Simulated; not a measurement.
**Worked sum: formation energy of B2O3 (P-62c) from the elements**

Consider the formation energy of B2O3 (P-62c) from the elements. Reaction: 2 B (R-3m) + 3/2 O2 (gas) → B2O3 (P-62c). Negative: the products are lower in energy. The value is per atom of the solid.

B2O3 (P-62c), 30 atoms in the cell; this is a structure built by hand that this text hasn't matched to a measured one. Conventional cell: a = b = 8.8193 Å, c = 6.6268 Å, α = β = 90.00°, γ = 120.00°.

Method: PAW, neutral cells at 0 K with nuclei at rest, on structures from PBE+D3(BJ). The program runs with its default PAW set. Other levels take these structures. The lattices are those relaxed with PBE+D3(BJ), so at other levels the solids can be strained, which adds to the spread. Larger cells are relaxed from a start prepared with the learned potential CHGNet, on a coarser mesh till forces fall under 0.03 eV/Å, which some starts already meet. A dispersion term (D3(BJ), or D4 for r2SCAN) was computed beside these levels and is taken off wherever the name lacks it.

Total energies of the cells in eV, at zero smearing width. They compare only within one column; the weights balance every element.

| cell | atoms | weight | PBE | RPBE |
|---|---|---|---|---|
| B2O3 (P-62c) | 30 | +1 | -12111.66972 | -12157.50248 |
| B (R-3m) | 12 | −1 | -1870.94383 | -1883.98291 |
| O2 (gas) | 2 | −9 | -1129.93688 | -1133.88935 |

PBE: (-12111.66972) − (-1870.94383) − 9 × (-1129.93688) = -71.294 eV; dividing by 30 atoms gives -2.38 eV/atom.

RPBE: (-12157.50248) − (-1883.98291) − 9 × (-1133.88935) = -68.515 eV; dividing by 30 atoms gives -2.28 eV/atom.

What follows from the PBE value: A formula unit of B2O3 has 5 atoms, so it forms with -2.3765 × 5 = -11.883 eV, or -1146.5 kJ/mol at 96.485 kJ/mol per eV.
